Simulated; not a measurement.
**A computed series for AgI: carrier doping**

The reference is AgI (space group P6_3mc, No. 186; a = 4.4352 Å, c = 14.6108 Å; the 4H polytype, a three-dimensional network of tetrahedrally bonded atoms, with c along the Cartesian z axis).

Carriers are added at fixed cell with a uniform background, and the atoms are relaxed; the Fermi–Dirac width is that of 300 K.

Calculations: PBE-D3(BJ), no spin-orbit coupling.

Candidates:
(a) holes 7.0×10^21 cm⁻³
(b) electrons 7.0×10^21 cm⁻³
(c) electrons 5.0×10^21 cm⁻³

Base values:

The gap between the host's bands comes out as 1.45 eV.

Order them by gap between the host's bands, highest first.

(a) holes 7.0×10^21 cm⁻³ (1.75 eV), (c) electrons 5.0×10^21 cm⁻³ (1.08 eV), (b) electrons 7.0×10^21 cm⁻³ (0.91 eV)

Carriers are added with a uniform compensating background; total energy and stress of such cells depend on the potential's zero and are not compared; many-body gap narrowing is missing at this level. With I present, leaving out spin-orbit coupling can change the band edges. Stability against distortions was not tested.
